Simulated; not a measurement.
The parent structure is Cu$_{3}$N (space group Pm-3m, No. 221; a = 3.8269 Å). Axes: x, y, z lie along the cube axes.

Computed with PBE (plane waves to 420 eV, PAW, no spin-orbit coupling).

Strains are applied to the cell and any free atomic positions relax; under biaxial strain the out-of-plane vector relaxes too.

One change was made to it. The band paths of the base and the changed cell differ, so a minimum listed for only one of them (R here) is no sign of a new valley. Results:

| quantity | base | after |
|---|---|---|
| pressure (mean of the normal stresses, compression positive) | 0.00 GPa | -0.31 GPa |
| valley order (the lowest conduction-band minima on the path, energy above the VBM, named in the base's zone) | M along ⟨110⟩ 0.22 eV; Γ 0.97 eV; X along ⟨100⟩ 1.52 eV | M along [110] 0.19 eV; R along [111] 0.75 eV; Γ 0.92 eV; X along [100] 1.47 eV |
| hole mass | – | 0.11 mₑ out of plane, 0.35 mₑ in plane (at R) |

### Question
Name the change that was made.
A. biaxial strain +1.50 %, plane normal [111], relaxed out of plane
B. biaxial strain +0.50 %, plane normal [111], relaxed out of plane
C. biaxial strain +1.00 %, plane normal [111], relaxed out of plane
D. biaxial strain +2.50 %, plane normal [111], relaxed out of plane
E. biaxial strain +2.00 %, plane normal [111], relaxed out of plane

### Answer
B, biaxial strain +0.50 %, plane normal [111], relaxed out of plane. For comparison, the valley order in the other runs: biaxial strain +2.50 %, plane normal [111], relaxed out of plane gives M along [110] 0.09 eV; R along [111] 0.49 eV; Γ 0.74 eV; X along [100] 1.29 eV; biaxial strain +1.50 %, plane normal [111], relaxed out of plane gives M along [110] 0.14 eV; R along [111] 0.62 eV; Γ 0.83 eV; X along [100] 1.38 eV; biaxial strain +1.00 %, plane normal [111], relaxed out of plane gives M along [110] 0.16 eV; R along [111] 0.68 eV; Γ 0.87 eV; X along [100] 1.43 eV; biaxial strain +2.00 %, plane normal [111], relaxed out of plane gives M along [110] 0.11 eV; R along [111] 0.55 eV; Γ 0.78 eV; X along [100] 1.33 eV.

The levels and masses belong to the bands next to the band gap. Masses are band curvatures over ±0.01 Å⁻¹ around the edge. No phonon test of stability was made. The final runs are not spin-polarised.

The program is a quantum-chemistry and plane-wave code.
